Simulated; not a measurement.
## Nb: response to strain

The reference is Nb in the bcc (W type) structure (space group Im-3m, No. 229; relaxed with 0.1 eV smearing).

```
Nb
1.0
   -1.62421     1.62421     1.62421
    1.62421    -1.62421     1.62421
    1.62421     1.62421    -1.62421
Nb
1
Cartesian
  0.00000   0.00000   0.00000
```

Cartesian axes are those of the cell as printed.

Strains are applied to the cell and any free atomic positions relax; under biaxial strain the out-of-plane vector relaxes too.

The values are results of LDA (PAW; 420 eV plane waves; scalar-relativistic without spin-orbit coupling), not measurements.

Candidates:
(a) biaxial strain −2.00 %, plane normal [001], relaxed out of plane
(b) biaxial strain +1.00 %, plane normal [001], relaxed out of plane
(c) biaxial strain +3.00 %, plane normal [001], relaxed out of plane
(d) biaxial strain −1.50 %, plane normal [001], relaxed out of plane
(e) biaxial strain +1.50 %, plane normal [001], relaxed out of plane

Q: Order them by out-of-plane strain, lowest first.

A: (c) biaxial strain +3.00 %, plane normal [001], relaxed out of plane (-3.29 %), (e) biaxial strain +1.50 %, plane normal [001], relaxed out of plane (-1.66 %), (b) biaxial strain +1.00 %, plane normal [001], relaxed out of plane (-1.09 %), (d) biaxial strain −1.50 %, plane normal [001], relaxed out of plane (+1.58 %), (a) biaxial strain −2.00 %, plane normal [001], relaxed out of plane (+2.11 %)

No phonon test of stability was made. All final runs are without spin polarisation.
